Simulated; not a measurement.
Consider ZnO in the wurtzite structure (space group P6_3mc, No. 186; a = 3.280 Å, c = 5.294 Å). Axes: x lies along a and z along c of the hexagonal cell.

Method: PBE (PAW, no SOC), earlier PAW set.

For the base:

```
Quantity           Result
---------------  --------
Volume per atom  12.33 Å³
Band gap          0.74 eV
```

One thing is altered: uniaxial stress, 5 GPa tension along x, with the cell and atoms free to relax against it.

Problem. What happens to the volume per atom?

Solution. The volume per atom rises by 0.13 Å³ to 12.46 Å³.

Problem. How does this affect the band gap?

Solution. The band gap falls by 0.06 eV (0.74 eV → 0.68 eV).

Problem. How does this affect the energy relative to the base?

Solution. The energy goes up by 8.3 meV/atom.

Load acts through the strain it causes; cell and atoms are relaxed under it. Semilocal Kohn–Sham gaps tend to fall short of experiment. Beyond what the load breaks, stability against distortions was not tested.
